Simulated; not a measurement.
# Report: zincblende AlP (F-43m), uniaxial stress along [001]

Cell and atoms are relaxed with PBEsol to each stress (compression positive); bands and masses by PBE with spin-orbit coupling, rigid bands (plane waves, PAW). Strains are changes of length against the unloaded cell.

```cif
data_Al4P4
_chemical_formula_sum 'Al4 P4'
_space_group_name_H-M_alt 'F-43m'
_space_group_IT_number 216
_space_group_name_Hall 'F -4 2 3'
_cell_length_a 5.47045
_cell_length_b 5.47045
_cell_length_c 5.47045
_cell_angle_alpha 90.000
_cell_angle_beta 90.000
_cell_angle_gamma 90.000
loop_
_atom_site_label
_atom_site_type_symbol
_atom_site_symmetry_multiplicity
_atom_site_Wyckoff_symbol
_atom_site_fract_x
_atom_site_fract_y
_atom_site_fract_z
_atom_site_occupancy
Al1 Al 4 a 0.00000 0.00000 0.00000 1
P1 P 4 d 0.75000 0.75000 0.75000 1
```
(The calculation used a cell of 2 atoms; values per cell refer to that cell.)

```
stress (GPa)  strain [001] (%)  strain [100] (%)  gap (eV)  mₑ* [001]  mₑ* [100]  mₕ* [001]  mₕ* [100]
------------  ----------------  ----------------  --------  ---------  ---------  ---------  ---------
-7.00                     7.24             -2.22     1.306       0.30       0.42       0.70       0.41
-4.20                     4.56             -1.46     1.405       0.29       0.41       0.69       0.46
-1.40                     1.62             -0.54     1.512       0.28       0.40       0.74       0.57
0                            0                 0     1.573       0.34       0.34       0.70       0.70
1.40                     -1.76              0.61     1.425       0.78       0.28       0.56       0.67
4.20                     -6.10              2.23     1.052       0.86       0.30       0.34       0.61
7.00                    -13.12              5.05     0.525       1.88       0.33       0.27       0.58
```

[001] is the direction of the load; [010] strains as [100]. Masses are conductivity masses at 300 K in electron masses.

Task: From the two loads next to zero, find the Young modulus and the ratio of transverse to axial strain.

Result: Between -1.40 and 1.40 GPa the strain along [001] changes by -3.38 % and that along [100] by 1.15 %. The modulus is 2.80/0.0338 = 83 GPa and the ratio of the strains 0.34 (PBEsol, atoms relaxed). Along [001] C₁₁ = E(1 − ν)/((1 + ν)(1 − 2ν)) and C₁₂ = C₁₁ν/(1 − ν), which gives C₁₁ ≈ 128 GPa and C₁₂ ≈ 66 GPa.

Task: Is the response still linear at the largest tension?

Result: The modulus predicts 8.45 % at -7.00 GPa; the table has 7.24 %, so the crystal is stiffer there.

Task: How fast does the gap move on either side of zero load?

Result: Under tension, (1.512 − 1.573) eV over -1.40 GPa = 44 meV/GPa, or about -3.8 eV per unit strain; under compression, (1.425 − 1.573) eV over 1.40 GPa = -106 meV/GPa, or about 8.4 eV per unit strain. The two slopes part by 150 meV/GPa; gaps are resolved to about 0.01 eV, which allows 14 meV/GPa, so they differ, even in sign: the gap has a turning point near zero load.

Task: Take the carrier density and the relaxation time as fixed, so that ρ ∝ m*. What gauge factor (Δρ/ρ)/ε follows for current along [001] at the loads next to zero?

Result: electrons at -1.40 GPa: (0.28/0.34 − 1)/0.0162 ≈ -11; electrons at 1.40 GPa: (0.78/0.34 − 1)/-0.0176 ≈ -74; holes at 1.40 GPa: (0.56/0.70 − 1)/-0.0176 ≈ 11. These are means over a finite load; the small-strain gauge factor differs, most where the load has already emptied the upper valleys or bands. Carriers and loads whose mass moves by under 12 % aren't resolved and aren't listed. The change of shape, which adds a term of order 1 to 2, and that of the scattering between valleys or bands are left out.

Masses are those of dilute carriers in rigid bands with one relaxation time, without polarons. Third decimals of gaps are kept for the arithmetic. Every relaxation keeps the zincblende phase (space group I-4m2 under this load), so a transition, a distortion that breaks the symmetry or fracture can't show.
